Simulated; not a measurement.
**CsPbBr3, response to strain**

Start from CsPbBr$_{3}$ in the cubic perovskite structure (space group Pm-3m, No. 221).

```xyz
5
Lattice="5.8721 0.0000 0.0000 0.0000 5.8721 0.0000 0.0000 0.0000 5.8721" Properties=species:S:1:pos:R:3 pbc="T T T"
Cs     0.0000     0.0000     0.0000
Pb     2.9360     2.9360     2.9360
Br     0.0000     2.9360     2.9360
Br     2.9360     2.9360     0.0000
Br     2.9360     0.0000     2.9360
```

Cartesian axes are those of the cell as printed.

Strains are applied to the cell and any free atomic positions relax; under biaxial strain the out-of-plane vector relaxes too.

Levels (PAW): PBEsol (420 eV, scalar-relativistic without spin-orbit coupling); r2SCAN (500 eV, no SOC); HSE06 (420 eV, no SOC).

Band gaps by level, all at the geometries relaxed with PBEsol:

| case | PBEsol | r2SCAN | HSE06 |
|---|---|---|---|
| base | 1.43 eV | 1.89 eV | 2.11 eV |
| biaxial strain −2.29 %, plane normal [001], relaxed out of plane | 1.10 eV | 1.54 eV | 1.75 eV |
| uniaxial strain ε_xx = −1.33 % | 1.34 eV | 1.80 eV | 2.01 eV |
| tensor shear ε_yz = −1.25 % | 1.39 eV | 1.85 eV | 2.07 eV |

Single points use the geometry relaxed with PBEsol. The hybrid gap comes from the SCF mesh plus the semilocal run's edge points and a few special points and is an upper bound. Spin-orbit coupling, missing from the scalar runs, can matter with Pb. Stability against distortions was not tested. Many cubic perovskites are stable only at high temperature; tilts and polar distortions were not tested. This is not the structure that CsPbBr3 has at room temperature and ambient pressure.
